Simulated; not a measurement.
The reference is WSi2 (space group I4/mmm, No. 139; a = 3.229 Å, c = 7.870 Å; relaxed with 0.1 eV smearing). Axes: x, y, z lie along a, b, c of the conventional cell.

All numbers come from DFT with PBE, PAW potentials and a 420 eV plane-wave cutoff, no spin-orbit coupling.

Strains are applied to the cell and any free atomic positions relax.

One change was made to it. Results:

```csv
quantity,base,after
energy relative to the base (free energy F),0 meV/atom,+0.3 meV/atom
"pressure (mean of the normal stresses, compression positive)",0.0 GPa,0.0 GPa
band gap,zero,zero
```

What was done to the base?
(A) tensor shear ε_xz = +1.43 %
(B) tensor shear ε_xz = +0.29 %
(C) tensor shear ε_xz = +0.86 %
(D) tensor shear ε_xz = +1.14 %

B, tensor shear ε_xz = +0.29 %. For comparison, the energy relative to the base in the other runs: tensor shear ε_xz = +0.86 % gives +2.5 meV/atom; tensor shear ε_xz = +1.14 % gives +4.4 meV/atom; tensor shear ε_xz = +1.43 % gives +6.9 meV/atom.

Whether these cells are dynamically stable was not tested. The final runs are not spin-polarised.
